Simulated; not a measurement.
A structure of fluorite-type CoSi2 (0 0 1) on wurtzite GaN (1 1 0) (film strained to the substrate, faces as cut) off equilibrium:

```
CELL_PARAMETERS angstrom
      5.57463     0.00039    -0.01043
     -0.00017     5.24212    -0.13060
      1.80178    -2.85722    25.84822
ATOMIC_POSITIONS crystal
  Ga 0.36156 0.40524 0.03247
  Ga 0.03235 0.91181 0.03167
  N  0.34795 0.77982 0.03737
  N  0.03515 0.28145 0.03369
  Ga 0.84429 0.44903 0.09304
  Ga 0.51157 0.94918 0.09418
  N  0.84037 0.82229 0.09281
  N  0.51407 0.32223 0.09364
  Ga 0.32362 0.49088 0.15589
  Ga 0.99161 0.99012 0.15535
  N  0.32370 0.86759 0.15685
  N  0.99079 0.36715 0.15609
  Ga 0.80445 0.53216 0.21831
  Ga 0.47112 0.03251 0.21875
  N  0.80469 0.90879 0.21803
  N  0.47114 0.40897 0.21838
  Ga 0.28447 0.57395 0.28065
  Ga 0.95203 0.07364 0.28037
  N  0.28509 0.95117 0.28142
  N  0.95087 0.45094 0.28108
  Ga 0.76394 0.61573 0.34350
  Ga 0.43270 0.11610 0.34375
  N  0.76621 0.99198 0.34286
  N  0.43075 0.49229 0.34313
  Ga 0.24287 0.65744 0.40509
  Ga 0.91576 0.15701 0.40464
  N  0.24795 0.03509 0.40690
  N  0.90927 0.53454 0.40657
  Ga 0.71863 0.69835 0.46923
  Ga 0.39888 0.20055 0.46950
  N  0.73015 0.07121 0.46618
  N  0.38819 0.57310 0.46685
  Ga 0.20228 0.73234 0.52926
  Ga 0.87877 0.22743 0.52763
  N  0.22106 0.11625 0.53335
  N  0.85858 0.61657 0.53223
  Co 0.96788 0.04034 0.76132
  Co 0.46839 0.54003 0.76104
  Co 0.50004 0.97001 0.65598
  Co 0.99901 0.47196 0.65640
  Co 0.90945 0.19925 0.96637
  Co 0.41134 0.70002 0.96509
  Co 0.43366 0.11287 0.86448
  Co 0.93653 0.61289 0.86450
  Si 0.23204 0.25529 0.71028
  Si 0.73506 0.75775 0.71062
  Si 0.73508 0.25642 0.71073
  Si 0.23259 0.75737 0.71011
  Si 0.73581 0.21086 0.61301
  Si 0.30145 0.65950 0.61168
  Si 0.28632 0.20553 0.60234
  Si 0.77322 0.68503 0.60320
  Si 0.18114 0.40759 0.91447
  Si 0.68196 0.90830 0.91520
  Si 0.66414 0.40109 0.91623
  Si 0.16121 0.90373 0.91514
  Si 0.70267 0.32770 0.81347
  Si 0.20379 0.82660 0.81282
  Si 0.20056 0.32656 0.81251
  Si 0.69956 0.82667 0.81298
```

These are PBE (plane waves to 420 eV, PAW) values and carry that method's errors. Spin–orbit coupling is left out; the runs are not spin-polarised. Its k-point mesh 5×5×1, Fermi–Dirac width 0.05 eV.

What forces act on the atoms (eV/Å, in the order given), and what is the pressure?


```csv
atom,Fx,Fy,Fz
Ga1,0.066,-0.003,-0.038
Ga2,-0.013,-0.012,0.052
N3,-0.024,-0.010,0.027
N4,0.012,0.041,0.013
Ga5,-0.038,-0.015,0.030
Ga6,0.017,0.017,0.044
N7,-0.006,0.021,-0.024
N8,0.003,0.028,0.028
Ga9,-0.003,0.002,-0.033
Ga10,0.008,0.011,-0.013
N11,0.004,-0.002,0.006
N12,-0.001,0.005,0.012
Ga13,0.005,-0.007,-0.021
Ga14,-0.001,0.001,-0.016
N15,0.003,-0.004,0.017
N16,0.003,-0.005,0.032
Ga17,-0.005,0.000,-0.032
Ga18,0.000,0.005,-0.025
N19,-0.001,0.001,0.023
N20,-0.001,0.001,0.026
Ga21,0.009,-0.002,-0.028
Ga22,0.001,-0.005,-0.029
N23,0.002,-0.001,0.012
N24,0.005,-0.002,0.027
Ga25,-0.015,0.002,-0.022
Ga26,-0.008,0.002,-0.029
N27,-0.003,0.001,0.021
N28,-0.004,-0.007,0.024
Ga29,-0.024,0.046,-0.065
Ga30,-0.008,-0.020,0.005
N31,-0.001,0.002,-0.023
N32,0.011,-0.006,0.050
Ga33,0.070,-0.011,-0.084
Ga34,-0.042,-0.074,0.080
N35,0.060,-0.016,-0.119
N36,0.051,0.082,0.143
Co37,0.018,0.011,-0.019
Co38,-0.046,-0.010,-0.068
Co39,0.079,-0.072,0.008
Co40,-0.036,-0.006,-0.030
Co41,-0.033,-0.044,0.052
Co42,-0.020,-0.045,0.025
Co43,0.001,0.005,-0.092
Co44,0.012,0.006,-0.045
Si45,-0.043,-0.014,-0.019
Si46,-0.003,0.014,0.002
Si47,0.025,0.011,0.046
Si48,0.004,-0.012,0.062
Si49,0.009,-0.117,-0.100
Si50,0.099,0.183,-0.050
Si51,-0.037,-0.153,0.034
Si52,-0.177,0.182,0.105
Si53,0.015,-0.012,-0.029
Si54,-0.008,-0.001,-0.024
Si55,-0.016,-0.012,-0.035
Si56,0.024,0.004,-0.021
Si57,0.010,-0.016,0.029
Si58,-0.003,0.013,0.024
Si59,-0.004,-0.001,0.036
Si60,-0.003,0.022,0.037
```

Pressure: 0.11 GPa.
